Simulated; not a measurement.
```yaml
crystal:
  lattice:
    - [2.77837, 0.00000, 0.00000]
    - [-1.38919, 2.40614, 0.00000]
    - [0.00000, 0.00000, 22.69968]
  atoms:
    - { symbol: Zn, position: [0.00000, 0.00000, 0.00002] }
    - { symbol: Zn, position: [0.33333, 0.66667, 0.09999] }
    - { symbol: Zn, position: [0.66667, 0.33333, 0.20019] }
    - { symbol: Zn, position: [0.00000, 0.00000, 0.30022] }
    - { symbol: Zn, position: [0.33333, 0.66667, 0.40000] }
    - { symbol: Zn, position: [0.66667, 0.33333, 0.49978] }
    - { symbol: Zn, position: [0.00000, 0.00000, 0.59981] }
    - { symbol: Zn, position: [0.33333, 0.66667, 0.70001] }
    - { symbol: Zn, position: [0.66667, 0.33333, 0.79998] }
    - { symbol: Zn, position: [0.33333, 0.66667, 0.90000] }
```

The numbers are results of PBE (plane waves to 420 eV, PAW), not measurements. Spin–orbit coupling is left out. Its k-point mesh 27×27×5, Fermi–Dirac width 0.1 eV.

Problem. This stack holds a planar fault. Which, and at what energy?

Solution. 1 × extrinsic fault in 3C of Zn (in a parent form that need not be the stable one), layers hccccccchc; about -40 mJ/m² each.
